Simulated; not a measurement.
Starting structure for a constructed model of the (110) surface of bcc Ta, a pseudomorphic layer of Cr in the host's stacking (bottom of the slab: a bare face, its two planes held).

```xyz
7
Lattice="2.8744 0.0000 0.0000 -0.9581 2.7100 0.0000 0.0000 0.0000 30.5000" Properties=species:S:1:pos:R:3 pbc="T T T"
Ta     0.9581     1.3550     8.0089
Ta     0.0000     0.0000    10.3558
Ta     0.9581     1.3550    12.7027
Ta     0.0000     0.0000    15.0496
Ta     0.9581     1.3550    17.3965
Ta     0.0000     0.0000    19.7434
Cr     0.9581     1.3550    22.4911
```

These are PBE (plane waves to 420 eV, PAW) values and carry that method's errors.

Set-up: 7 atoms, 14.5 Å thick at the start; mesh 14x14x1; 0.1 eV smearing; dipole correction on; 2 atoms held, the rest relaxed; start symmetry kept, larger cells not searched; spin-polarised, no spin-orbit, no U. Held atoms (counted from 1): 1, 2.

Q: Which atoms move most when this structure relaxes, how far, and what energy is gained?

A: the energy falls by 0.69 eV. The run ends with a moment of 2.7 μB a cell. It is one candidate, not shown to be the stable structure of the face. Moves over a fifth of the largest (Å, atoms counted from 1):

```json
[
 {"atom": "Cr7", "Δx": "0.00", "Δy": "0.00", "Δz": "-0.75"}
]
```

Path of the relaxation:

| step | E − E_final (eV) | largest force component (eV/Å) |
|---|---|---|
| 1 | 0.688 | 1.225 |
| 2 | 0.331 | 1.175 |
| 3 | 0.091 | 0.605 |
| 4 | 0.020 | 0.220 |
| 5 | 0.001 | 0.039 |
| 6 | 0.000 | 0.010 |
